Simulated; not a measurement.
Starting geometry of a relaxation of a model of amorphous Ti$_{20}$O$_{41}$Ca, as a machine-learned potential (CHGNet) left it. It is a model cell: composition and starting density were chosen by hand, and all elements were melted together.

```xyz
62
Lattice="9.1457 0.0000 0.0000 0.0000 9.1457 0.0000 0.0000 0.0000 9.1457" Properties=species:S:1:pos:R:3 pbc="T T T"
Ti     0.6111     2.7368     7.9840
Ti     6.9219     0.7936     3.8110
Ti     7.1651     6.7048     2.7178
Ti     3.6741     0.0861     7.7203
Ti     3.6860     0.4411     4.2529
Ti     4.0063     7.7161     1.8983
Ti     0.8292     6.4110     1.3783
Ti     2.6212     4.2379     2.5339
Ti     6.2441     7.3767     8.5472
Ti     8.6119     2.5713     5.2795
Ti     0.5291     5.7377     4.8081
Ti     0.9140     9.0839     5.6484
Ti     7.2781     4.5622     0.4347
Ti     4.6808     2.1963     1.1206
Ti     6.0123     3.8269     3.7615
Ti     0.4217     8.6900     8.8940
Ti     0.9122     1.2131     2.3461
Ti     3.2274     3.7543     5.8411
Ti     6.1191     2.3631     7.2481
Ti     4.7996     6.9880     5.3348
O      4.2977     4.1684     3.8203
O      7.4238     8.5513     2.7858
O      8.0430     6.3033     0.9281
O      2.2427     2.4147     2.4994
O      0.5816     1.5839     0.3518
O      1.0726     2.1160     6.0028
O      3.7849     5.7274     6.0904
O      1.0234     4.5972     1.7291
O      0.9156     8.5440     1.5750
O      2.8174     6.2514     1.6057
O      6.5953     2.5866     5.1399
O      1.1294     6.9343     8.7845
O      8.0512     2.2884     7.1599
O      6.2058     6.0818     4.2302
O      8.7059     2.0175     3.3266
O      5.9060     2.1412     2.7401
O      5.6985     7.1474     1.5109
O      6.1896     2.7560     0.0347
O      5.9501     7.3344     6.7866
O      0.7267     7.2526     5.7981
O      6.0331     5.4826     8.6123
O      3.6148     1.4718     8.9625
O      8.3272     0.4334     5.2518
O      1.5906     0.1511     7.5227
O      3.5663     2.0340     5.0609
O      4.2021     7.8337     8.7932
O      3.9982     0.4298     2.2166
O      2.1279     3.8591     7.4031
O      7.7762     8.4612     8.5691
O      5.5412     9.1098     4.5853
O      5.3946     0.7600     7.2960
O      9.0502     6.4650     3.2512
O      3.8665     7.4555     3.6773
O      8.5159     4.4437     5.3197
O      8.7843     4.1302     8.6550
O      1.7080     0.2267     3.9656
O      4.7542     3.5304     6.8850
O      3.9438     3.8609     1.1595
O      1.9697     4.6443     4.4079
O      3.4309     8.5403     5.9224
O      6.9355     4.5688     2.2976
Ca     3.5323     5.4026     8.4962
```

These are PBE, scalar-relativistic without spin-orbit coupling (plane waves to 420 eV, PAW) values and carry that method's errors. Sampling: the zone centre alone; Fermi-Dirac width 0.02 eV; no spin polarisation. The cell may change its shape at fixed volume.

Cut-offs for bonds: Ti-Ti 3.12 Å, Ti-O 2.52 Å, Ti-Ca 3.50 Å, O-O 1.58 Å, O-Ca 2.90 Å, Ca-Ca 3.87 Å. Two cations that share two anions don't count as bonded, nor two that share one unless they lie closer than Ti-Ti 3.04 Å, Ti-Ca 3.40 Å, Ca-Ca 3.77 Å.

Problem. What does the relaxation do?

Solution. The energy falls by 7 meV/atom in 29 steps, and the largest force component goes from 0.50 to 0.024 eV/Å. The run converged. Stress components of up to 0.4 GPa stay. Mean coordination at one set of cut-offs (metal atoms count anions alone where O, N, F or Cl are present): Ti 5.35 to 5.40, O 2.80 to 2.78, Ca 8.00 to 6.00.

Problem. Which 12 atoms move most, and how (Å, apart from the cell's own change and a common shift)?

Solution. 
```json
[
 {"atom": "Ti14", "dx": "-0.56", "dy": "-0.10", "dz": "0.19"},
 {"atom": "Ti15", "dx": "-0.08", "dy": "-0.31", "dz": "-0.22"},
 {"atom": "O36", "dx": "-0.16", "dy": "-0.16", "dz": "-0.13"},
 {"atom": "O24", "dx": "0.19", "dy": "0.02", "dz": "-0.14"},
 {"atom": "O47", "dx": "-0.21", "dy": "-0.08", "dz": "0.04"},
 {"atom": "O38", "dx": "0.15", "dy": "0.10", "dz": "-0.12"},
 {"atom": "O31", "dx": "0.09", "dy": "-0.09", "dz": "-0.16"},
 {"atom": "O34", "dx": "0.06", "dy": "0.16", "dz": "0.07"},
 {"atom": "Ti8", "dx": "0.08", "dy": "0.15", "dz": "-0.05"},
 {"atom": "Ti13", "dx": "-0.09", "dy": "-0.14", "dz": "-0.01"},
 {"atom": "O26", "dx": "0.09", "dy": "0.13", "dz": "-0.05"},
 {"atom": "O57", "dx": "0.12", "dy": "-0.01", "dz": "-0.11"}
]
```
